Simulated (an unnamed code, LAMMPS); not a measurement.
**Si well of 16 atomic layers along [001] in random Si0.5Ge0.5, interfaces one step of a layer**

Cell 16.85 × 16.85 × 55.23 Å, Si491Ge229, 720 atoms. Prepared with LAMMPS with Tersoff's 1989 multicomponent potential (SiCGe.tersoff): minimisation of the atomic positions in this fixed cell, which the potential leaves under tension (pressure -3.7 GPa).

That structure was relaxed on in the same fixed cell with the unnamed code with PBE, support functions at accuracy medium on the grid of 370 eV. Basis: localised support functions (accuracy medium) on a full density matrix. k-points: zone centre alone; occupations: Fermi-Dirac, 0.010 eV; spin polarisation not allowed. Spin-orbit coupling is left out.

**Question.** What does DFT change in the classical atomic positions at fixed cell?

**Answer.** The energy falls by 0.4 meV an atom over 3 steps; atoms move by 0.013 Å root mean square, 0.04 Å at most.
| quantity | classical minimum | after DFT steps |
|---|---|---|
| 4-fold atoms (%) | 100.0 | 100.0 |
| spread of bond angles (°) | 1.3 | 1.4 |
